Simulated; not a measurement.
**Ge2Sb2Te5: isotropic strain +1.42 %**

The reference is Ge₂Sb₂Te₅ (space group P-3m1, No. 164; a = 4.2232 Å, c = 16.8708 Å).

It is then changed as follows: the cell is scaled by 1.0142 in all directions; the atoms relax in the strained cell.

Method: PBEsol (PAW, without spin-orbit coupling). Settings: 9×9×2 k-points, 0.05 eV Fermi–Dirac smearing.

| quantity | base | changed | shift |
|---|---|---|---|
| volume per atom | 28.95 Å³ | 30.21 Å³ | +1.251 Å³ |
| space group | P-3m1 (No. 164) | P-3m1 (No. 164) | – |
| shortest interatomic distance | 5.571 bohr | 5.628 bohr | +0.057 bohr |
| energy relative to the base (free energy F) | 0 meV/atom | +6.1 meV/atom | +6.1 meV/atom |
| band gap | 0.14 eV | 0.33 eV | +0.19 eV |
| smallest direct gap | 0.15 eV | 0.35 eV | +0.20 eV |
| hole mass | – | 0.36 mₑ along c, 0.050 mₑ across (at Γ) | – |
| valence-band top at Γ (three highest levels, from the VBM) | 0.00, -0.85, -1.13 eV | 0.00, -0.68, -0.99 eV | – |
| largest internal atomic displacement | – | 0.119 Å | – |

Spin-orbit coupling, missing from the scalar runs, can matter with Sb and Te. Masses are band curvatures over ±0.01 Å⁻¹ around the edge. Whether these cells are dynamically stable was not tested. A zero or small gap of Ge2Sb2Te5 can be the functional's error rather than a property of the material.
